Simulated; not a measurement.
Take RuO₂ in the rutile structure (space group P4_2/mnm, No. 136; a = 4.523 Å, c = 3.119 Å) as the base.

(Cell as relaxed with PBE.)

Levels (PAW): PBE (420 eV, spin-orbit coupling left out); r2SCAN (500 eV, no spin-orbit coupling).

Each level relaxes its own structure.

| base | PBE | r2SCAN |
|---|---|---|
| volume per atom | 10.64 Å³ | 10.39 Å³ |
| lattice parameter a | 4.523 Å | 4.480 Å |
| band gap | zero | zero |

It is then changed as follows: a negative pressure, −2 GPa.

| quantity | PBE | r2SCAN |
|---|---|---|
| c/a ratio | 0.688 | 0.692 |
| shortest interatomic distance | 1.962 Å | 1.940 Å |
| band gap | zero | zero |

PBE's c/a ratio lies 0.004 below r2SCAN's; PBE's shortest interatomic distance lies 0.022 Å above r2SCAN's (1.1 %); the two agree on the band gap. Neither level is exact; r2SCAN is the comparison here, not a measurement.

Load acts through the strain it causes; cell and atoms are relaxed under it. No phonon test of stability was made. Starting moments died away, wholly or in part, for the base; another magnetic solution may exist. No Hubbard U is applied, and correlation can decide whether such a compound is a metal. All final runs are without spin polarisation.
